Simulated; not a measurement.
Li2ZrO3 (C2/c, No. 15) was calculated with PBE-D3(BJ) (PAW).

Run with plane-wave cutoff 500 eV, scalar-relativistic PAW data made under PBE.

Computed at the level's own relaxed cell.

Problem. Predict the equilibrium volume per atom.

Solution. 
- equilibrium volume per atom = 9.93 Å³/atom

Computed values are for the static lattice.

The program is a quantum-chemistry and plane-wave code.
